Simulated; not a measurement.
The parent structure is FeSi$_{2}$ (space group P4/mmm, No. 123; not spin-polarised; relaxed with 0.1 eV smearing).

```
CELL_PARAMETERS angstrom
      2.67739     0.00000     0.00000
      0.00000     2.67739     0.00000
      0.00000     0.00000     5.10624
ATOMIC_POSITIONS crystal
  Fe 0.00000 0.00000 0.00000
  Si 0.50000 0.50000 0.72822
  Si 0.50000 0.50000 0.27178
```

Cartesian axes are those of the cell as printed.

All numbers come from DFT with PBEsol, PAW potentials and a 420 eV plane-wave cutoff, without spin-orbit coupling.

Now apply this change: tensile biaxial strain of 2.30 % in the plane normal to [001], as in epitaxy on a mismatched substrate; the out-of-plane cell vector and the atoms relax.

Q: Estimate the effect on the out-of-plane strain.

A: The out-of-plane strain amounts to -0.94 %.

No phonon test of stability was made. Starting moments died away, wholly or in part, for the base; another magnetic solution may exist. All final runs are without spin polarisation.
